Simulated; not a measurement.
**A computed series for TaC: response to strain**

The parent structure is TaC in the rock salt structure (space group Fm-3m, No. 225; a = 4.4400 Å; relaxed with 0.1 eV smearing). Axes: x, y, z lie along the cube axes.

Strains are applied to the cell and any free atomic positions relax; under biaxial strain the out-of-plane vector relaxes too; under stress the whole cell relaxes.

Levels (PAW, earlier PAW set): PBEsol (420 eV, spin-orbit coupling left out); r2SCAN (500 eV, no spin-orbit coupling); PBEsol+SOC (420 eV, spin-orbit coupling included).

Pressures by level, all at the geometries relaxed with PBEsol:

```csv
case,PBEsol,r2SCAN,PBEsol+SOC
base,0.0 GPa,5.4 GPa,-0.4 GPa
"biaxial strain +4.94 %, plane normal [111], relaxed out of plane",-18.1 GPa,-13.7 GPa,-18.4 GPa
isotropic strain −0.50 %,5.3 GPa,11.0 GPa,4.9 GPa
isotropic strain +1.44 %,-13.5 GPa,-8.8 GPa,-13.8 GPa
"strain tensor (xx, yy, zz, yz, xz, xy) = (+1.25, +0.67, +1.73, +1.27, +0.25, −0.99) %",-11.4 GPa,-6.6 GPa,-11.7 GPa
"uniaxial stress, 5 GPa compression along x",1.7 GPa,7.1 GPa,1.3 GPa
```

Single points use the geometry relaxed with PBEsol. Their cutoffs differ, which shifts pressures a little. The spin-orbit shifts are approximate. Stability under load was not tested beyond the relaxation. The runs without spin-orbit coupling are not spin-polarised. An odd electron count without spin: TaC.
